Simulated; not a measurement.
CdS under load (space group P6_3mc), r2SCAN with spin-orbit coupling, rigid bands. Condition of this run: hydrostatic pressure of 0.8 GPa (compression positive) (the target of the relaxation). Band gap 1.72 eV, N_c = 1.80e18 cm⁻³ and N_v = 4.50e19 cm⁻³ at 300 K, conductivity masses along z (a = (4.11, 0.00, 0.00) Å; b = (-2.05, 3.56, 0.00) Å; c = (0.00, 0.00, 6.68) Å) of 0.165 mₑ (electrons) and 1.49 mₑ (holes). Take k_BT = 0.02585 eV.

**Question.** Find the intrinsic carrier density and the intrinsic Fermi level.

**Answer.** n_i = √(N_c N_v) exp(−E_g/2k_BT) = 9.00e18 × exp(−33.27) = 3.2e4 cm⁻³. The level lies (k_BT/2) ln(N_v/N_c) = 42 meV from mid-gap (positive towards the conduction band). Each 0.1 eV added to the gap lowers n_i by a factor of 6.9.

**Question.** What thermal injection velocity √(2k_BT/πm) limits a ballistic channel along the direction named?

**Answer.** 1.32e7 cm/s for electrons and 4.41e6 cm/s for holes, a ratio of √(m_h/m_e) = 3.01, for dilute carriers.

**Question.** A film of it is 5 nm thick, with its normal along the direction named. Estimate the confinement energies in an infinite well.

**Answer.** ħ²π²/(2m t²) = 0.376 eV·nm²/(m/mₑ × t²) gives 91.2 meV for electrons and 10.1 meV for holes, so the gap would widen to about 1.82 eV. Finite barriers and nonparabolic bands lower this, and with several valleys or bands the heaviest mass along the normal sets the lowest level, not this average.

Rigid bands with the computed gap; masses take one relaxation time for all states. Geometry: cell and atoms relaxed with PBEsol.
